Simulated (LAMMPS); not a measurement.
Interface speed of Si (diamond structure) against its melt at 1180 K on three faces.

Method: classical MD, pair style sw, file Si.sw (LAMMPS).

| face | speed |
|---|---|
| 001 | 11.2 ± 0.6 m/s |
| 110 | 9.0 ± 0.3 m/s |
| 111 | 7.5 ± 0.5 m/s |

The ± values are statistical; the model's systematic error is not in them.
